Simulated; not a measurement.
The parent structure is TiAl (space group P4/mmm, No. 123).

```xyz
2
Lattice="2.8243 0.0000 0.0000 0.0000 2.8243 0.0000 0.0000 0.0000 4.0708" Properties=species:S:1:pos:R:3 pbc="T T T"
Al     1.4121     1.4121     2.0354
Ti     0.0000     0.0000     0.0000
```

Cartesian axes are those of the cell as printed.

Computed with PBE, no spin-orbit coupling.

Before the change:

```
Item        Value
--------  -------
Pressure  0.0 GPa
```

Perturbation: the symmetric strain tensor [0.0009 0.0017 0.0175; 0.0017 -0.0094 0.0014; 0.0175 0.0014 0.0082], atoms relaxed at fixed cell.

Task: How does this affect the energy relative to the base?

Result: The energy grows by 7.8 meV/atom.

Task: Estimate the effect on the pressure.

Result: The pressure (mean of the normal stresses, compression positive) goes from zero to 0.2 GPa.

Without a gap, meshes like the base's 16×16×12 leave anisotropic stresses uncertain by several tenths of a GPa, and small strain energies with them. Stability against distortions was not tested. The final runs are not spin-polarised.
